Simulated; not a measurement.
## GaN, element substitutions

Take GaN in the wurtzite structure (space group P6_3mc, No. 186; a = 3.183 Å, c = 5.184 Å) as the base.

Each row replaces one element on all its sites; cell and atoms are relaxed.

Method: r2SCAN (plane waves to 500 eV, PAW, no SOC), earlier PAW set.

| change | band gap | c/a ratio | shortest interatomic distance |
|---|---|---|---|
| base | 2.35 eV | 1.628 | 1.946 Å |
| N → P | … | … | 2.358 Å |
| N → C | zero | … | … |
| Ga → Ge | zero | 2.181 | 1.946 Å |

Question: What belongs in the blanks?

Answer: 
- N → P, band gap: 1.74 eV
- N → P, c/a ratio: 1.649
- N → C, c/a ratio: 1.738
- N → C, shortest interatomic distance: 1.981 Å

No phonon test of stability was made. As relaxed here, GaC and GeN are hypothetical phases, not in the database extracts checked. For GaP in this form, whether it has been made was not checked. The final runs are not spin-polarised. GeN changed shape or symmetry markedly on relaxing and may have left the parent's structure type. This is not the structure that GaP has at room temperature and ambient pressure.

The program is a first-principles code.
